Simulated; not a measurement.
**Unnamed-code run on GaN (P6_3mc, 8 atoms in the cell): self-consistent single point**

Method: PBE (plane waves, PAW; the unnamed code).

Input as run:

Unnamed-code input:
```yaml
# GaN
crystal:
  lattice:
    - [3.122165, 0.000000, 0.000000]
    - [-1.561082, 2.703873, 0.000000]
    - [0.000000, 0.000000, 10.221166]
  atoms:
    - { symbol: Ga, position_ang: [0.000000, 0.000000, 0.000000] }
    - { symbol: Ga, position_ang: [0.000000, 0.000000, 5.110583] }
    - { symbol: Ga, position_ang: [1.561084, 0.901290, 7.667714] }
    - { symbol: Ga, position_ang: [-0.000001, 1.802583, 2.557131] }
    - { symbol: N, position_ang: [0.000000, 0.000000, 8.301222] }
    - { symbol: N, position_ang: [0.000000, 0.000000, 3.190639] }
    - { symbol: N, position_ang: [1.561084, 0.901290, 5.757481] }
    - { symbol: N, position_ang: [-0.000001, 1.802583, 0.646898] }
basis:
  ecutwfc: 30.9 Ry
kpoints:
  mp_grid:
    grid: [6, 6, 2]
hamiltonian:
  xc: pbe
  pseudopotentials:
    kind: paw
scf:
  occupations:
    method: methfessel_paxton
    width: 0.0037 Ry
output:
  forces: true
  eigenvalues: true
  stress: true
```

Log, with long lists cut:

```
WARN the atoms were moved onto the symmetric positions of the space group found under crystal.symmetry.tolerance 1.0e-5 (fractional …
WARN dft: RAYON_NUM_THREADS=1 ignored (pool sized by the plan → 1); use --threads N
Pseudopotentials: kind: paw
Pseudopotential: Ga, paw, valence charge 13
Pseudopotential: N, paw, valence charge 5
Crystal: 8 atoms, lattice volume = 86.286 Å³
Basis set: ecut = 420.4159175005146 eV, 1655 PW (Γ), exchange–correlation on 48×48×144 points (8 copies of the dense FFT grid, shifted against one another)
Bands: 44, of which v1, the nominal top of the filled ones, is band 36 counted from 1 (35 counted from 0)
Symmetry: 12 space group operations
Space group: P63mc (ITA 186), of the structure as read, at distance tolerance 4.4e-5 Å
k-points: 14 of 72
Initial density: superposition of atomic densities (neutral atoms: chi_scale 0, normalization atom), corrected by the library's trained network
Initial wavefunctions: pseudopotential atomic-orbital guess
Eigensolver: davidson
Functional: x = pbe(κ = 0.804, μ = 0.2195149727645171), c = pbe(β = 0.06672455060314922)
SCF iter   1: F=—  HF=-16671.237992 eV  |F-HF|=—  |Δ(HF+E_count)|=         —  Δρ=9.96e-4  dr2=4.48e-4  ethr=1.77e-3  ⟨swp⟩=6.1  Hψ=2235  notcnv=0  defer=1
all-band conjugate gradients solve this SCF's bands
preconditioner: auto → Resta (q_TF=auto, 2.647 Å⁻¹)
SCF iter   2: F=—  HF=-16671.238388 eV  |F-HF|=—  |Δ(HF+E_count)|=   3.96e-4  S|Δr|=    0.00e0  Δρ=4.98e-4  dr2=1.15e-4  ethr=6.23e-7  ⟨swp⟩=2.6  Hψ=1311  notcnv=0  defer=5
SCF iter   3: F=—  HF=-16671.238593 eV  |F-HF|=—  |Δ(HF+E_count)|=   2.05e-4  S|Δr|=    0.00e0  Δρ=2.55e-4  dr2=3.86e-5  ethr=1.60e-7  ⟨swp⟩=2.1  Hψ=963  notcnv=0  defer=5
SCF iter   4: F=—  HF=-16671.238627 eV  |F-HF|=—  |Δ(HF+E_count)|=   3.40e-5  S|Δr|=    0.00e0  Δρ=7.38e-5  dr2=5.27e-6  ethr=5.37e-8  ⟨swp⟩=2.0  Hψ=1056  notcnv=0  defer=5
SCF iter   5: F=—  HF=-16671.238628 eV  |F-HF|=—  |Δ(HF+E_count)|=   7.71e-7  S|Δr|=    0.00e0  Δρ=3.24e-5  dr2=8.37e-7  ethr=7.31e-9  ⟨swp⟩=2.0  Hψ=1032  notcnv=0  defer=5
SCF iter   6: F=-16671.238629 eV  HF=-16671.238629 eV  |F-HF|=6.91e-8  |Δ(HF+E_count)|=   7.16e-7  S|Δr|=    0.00e0  Δρ=8.82e-6  dr2=8.14e-8  ethr=1.39e-10  ⟨swp⟩=6.9  Hψ=2813  notcnv=0
SCF 1 converged in 6 iterations: F = -16671.238629 eV  dr2 = 8.14e-8
SCF converged after 6 iterations
Stability not checked (fill_not_monotonic)
Free energy (F): -16671.238629 eV
Harris-Foulkes:  -16671.238629 eV  (|F-HF|=6.91e-8)
Internal energy: -16671.238629 eV  (E = F + TS)
E sigma→0 (E₀):  -16671.238629 eV
Fermi energy:    11.686176 eV
Step filling:    the computed levels leave a gap of 2.1671 eV = 43.0 smearing widths
--- Per-component energies (eV) ---
  E_band       = 36.570163
  E_kinetic    = 998.928067
  E_local      = -7619.837609  (includes V_loc(G=0)·N_el)
  E_nonlocal   = 1898.207377
  E_hartree    = 3523.988437
  E_xc         = -518.980701
  E_vxc        = -541.582628  (∫ρ·V_xc dr)
  E_paw        = -8480.570858  (= ΣΔE_a)
  E_vpaw       = -1747.120488  (= ΣTr[D̂ρ^β])
  E_aug_tail   = 0.000014  (compensation charges beyond the density's cutoff)
  E_ewald      = -6472.973356
  E_smearing   = 0.000000  (= −TS)
  E_closure    = 0.000000  (closes the sum)
  Σ components = -16671.238629   (vs F -16671.238629, Δ=0.00e0)
--- Forces (eV/Å), atoms counted from 1 ---
  atom   1  Ga     0.00000000     0.00000000     0.06189980
  atom   2  Ga    -0.00000000    -0.00000000     0.06189980
  atom   3  Ga     0.00000000     0.00000000    -0.01511459
  atom   4  Ga    -0.00000000    -0.00000000    -0.01511459
  atom   5  N     -0.00000000    -0.00000000     0.14900752
  atom   6  N      0.00000000     0.00000000     0.14900752
  atom   7  N      0.00000000    -0.00000000    -0.19579420
  atom   8  N     -0.00000000     0.00000000    -0.19579420
  max |Σ_I F_I| component: 2.94e-6 eV/Å
--- Stress (GPa, compression-positive) ---
       18.252220       0.000000      -0.000000
        0.000000      18.252220      -0.000000
       -0.000000      -0.000000      17.421158
  P = ⅓ Tr σ = 17.9752 GPa (179.752 kbar)
  The stress holds the Pulay correction. Without it, at fixed plane waves, as pw.x and ABINIT print it: P = 17.4370 GPa
--- Band table (eV; the first three rows and the last of 14) ---
  k-point 0: bands = ["-5.8816", "-5.2834", "-5.2243", "-4.7998", "-2.9704", "-2.9596", "-2.9596", "-2.9325", "-2.9325", "-2.8866", "-2.8866", "-2.8724", "-2.8724", "-2.6347", "-2.6240", "-2.6150", "-2.6150", "-2.6060", "-2.6060", "-2.5590", [...]
  k-point 1: bands = ["-5.6920", "-5.6920", "-4.9039", "-4.9039", "-2.9469", "-2.9469", "-2.9469", "-2.9469", "-2.9151", "-2.9151", "-2.8793", "-2.8793", "-2.8793", "-2.8793", "-2.6100", "-2.6100", "-2.6100", "-2.6100", "-2.5464", "-2.5464", [...]
  k-point 2: bands = ["-5.5952", "-5.0949", "-5.0430", "-4.7212", "-2.9364", "-2.9193", "-2.8996", "-2.8788", "-2.8786", "-2.8578", "-2.8457", "-2.8348", "-2.8097", "-2.7135", "-2.6773", "-2.6278", "-2.6226", "-2.5928", "-2.5849", "-2.5613", [...]
  k-point 13: bands = ["-4.6491", "-4.6491", "-4.5984", "-4.5984", "-2.8932", "-2.8932", "-2.7683", "-2.7683", "-2.7526", "-2.7526", "-2.7306", "-2.7306", "-2.6462", "-2.6462", "-2.6160", "-2.6160", "-2.6023", "-2.6023", "-2.5576", "-2.5576", [...]
```

The run converged in 6 iterations.

The starting cell was generated: these elements placed on a structure prototype, without a prior relaxation; it need not be a known phase or ordering of this composition. Its lattice was rescaled by a random factor within 2.5 % of one. With a pressure of about 18 GPa the cell is away from its equilibrium volume at this level. The unnamed code's pressure includes its estimate of the finite-basis (Pulay) stress. Without the estimate this run gives 17.44 GPa.
